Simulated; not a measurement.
## Parameter sweep on a (100) slab of SiC (cut from a parent of space group no. 186; 16 atoms in the cell)

```xyz
16
Lattice="3.0735 0.0000 0.0000 0.0000 5.0453 0.0000 0.0000 0.0000 23.7597" Properties=species:S:1:pos:R:3 pbc="T T T"
Si     0.7200     2.5644     8.8011
Si     0.7501     5.0934     7.0337
Si     2.3120     2.5183    11.4756
Si     2.3214     5.0139     9.6759
Si     0.7890     2.5171    14.0559
Si     0.7732     4.9705    12.2498
Si     2.2858     2.5457    16.7736
Si     2.3366     5.0866    14.9111
C      0.7274     4.4837     8.7431
C      0.7578     1.8508     7.0336
C      2.3014     4.4453    11.4791
C      2.3733     1.8790     9.6797
C      0.7600     4.4516    14.0726
C      0.7499     1.9216    12.3370
C      2.3094     4.3092    16.7418
C      2.3206     1.8466    15.0143
```

Base run A: the program with LDA (PW92), PAW files made with PBE, self-consistent single point.

Its settings: basis.ecutwfc = 420 eV; kpoints.mp_grid.grid = 7 5 1; hamiltonian.xc = lda; hamiltonian.pseudopotentials = {kind: paw} (the program's default PAW files); scf.occupations.method = cold; scf.occupations.width = 0.05 eV; efield.axis = 3; efield.dipole_correction = true.

The starting cell comes from a database of computed structures (which also holds hypothetical and non-ambient phases and stackings), without a prior relaxation at this level. The slab is cut from that crystal, and its faces are unrelaxed. Its atoms were displaced at random. Spin polarisation is off, though cut faces can carry moments; the slab shows no gap. In the base run, forces exceed 1 eV/Å.

ΔF is the free energy per atom less that of run A. 

| run | scf.occupations.width | ΔF (meV/atom) | largest force (eV/Å) | TS (meV/atom) |
|---|---|---|---|---|
| A | 0.05 eV | 0.00 | 3.209 | 0.2 |
| B | 0.002 eV | 0.14 | 3.213 | 0.0 |
| C | 0.01 eV | 0.12 | 3.211 | 0.0 |
| D | 0.025 eV | 0.10 | 3.209 | 0.1 |
| E | 0.1 eV | -0.17 | 3.205 | 0.4 |
| F | 0.15 eV | -0.47 | 3.202 | 1.2 |
| G | 0.2 eV | -0.95 | 3.202 | 2.1 |
| H | 0.3 eV | -1.63 | 3.206 | 0.1 |
| I | 0.5 eV | -0.32 | 3.203 | -3.4 |
| J | 0.8 eV | 0.38 | 3.214 | 0.8 |

Run H against A: The free energy falls by 1.6 meV/atom and the largest force hardly changes (3.209 to 3.206 eV/Å).

Run F against A: The free energy stays essentially unchanged (within 1 meV/atom) and the largest force hardly changes (3.209 to 3.202 eV/Å).

Run I against A: The free energy stays essentially unchanged (within 1 meV/atom) and the largest force moves little (3.209 to 3.203 eV/Å).

Keys are those of the program.
